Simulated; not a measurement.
Start from SnO in the litharge type structure (space group P4/nmm, No. 129; a = 3.836 Å, c = 4.757 Å; layered, stacked along the Cartesian z axis).

(Cell as relaxed with PBE-D3(BJ).)

Levels (PAW, earlier PAW set): PBE-D3(BJ) (420 eV, no spin-orbit coupling); r2SCAN+rVV10 (500 eV, no spin-orbit coupling).

Each level relaxes its own structure.

| base | PBE-D3(BJ) | r2SCAN+rVV10 |
|---|---|---|
| volume per atom | 17.50 Å³ | 17.13 Å³ |
| lattice parameter a | 3.836 Å | 3.793 Å |
| band gap | zero | zero |

It is then changed as follows: a free-standing slab of 2 layers (8 atoms, 4 a layer) is cut normal to the stacking axis, with 15 Å of vacuum and the in-plane cell relaxed.

| quantity | PBE-D3(BJ) | r2SCAN+rVV10 |
|---|---|---|
| shortest interatomic distance | 2.243 Å | (withheld) |
| in-plane lattice parameter a | 3.828 Å | (withheld) |
| excess energy per area of both faces (slab less bulk energy over the cell's area: twice a surface energy) (uncertain by up to 0.09 J/m²) | 0.6 J/m² | (withheld) |

Problem. Given the PBE-D3(BJ) results, estimate those of r2SCAN+rVV10.

Solution. 
- shortest interatomic distance, r2SCAN+rVV10: 2.214 Å
- in-plane lattice parameter a, r2SCAN+rVV10: 3.773 Å
- excess energy per area of both faces (slab less bulk energy over the cell's area: twice a surface energy) (uncertain by up to 0.09 J/m²), r2SCAN+rVV10: 0.5 J/m²

PBE-D3(BJ)'s shortest interatomic distance lies 0.029 Å above r2SCAN+rVV10's (1.3 %); PBE-D3(BJ)'s in-plane lattice parameter a lies 0.055 Å above r2SCAN+rVV10's. Neither level is exact; r2SCAN+rVV10 is the comparison here, not a measurement.

At each level, slab and bulk use the same in-plane k-mesh (12×12 for PBE-D3(BJ), 9×9 for r2SCAN+rVV10). No phonon test of stability was made. All final runs are without spin polarisation. A zero or small gap of SnO can be the functional's error rather than a property of the material.
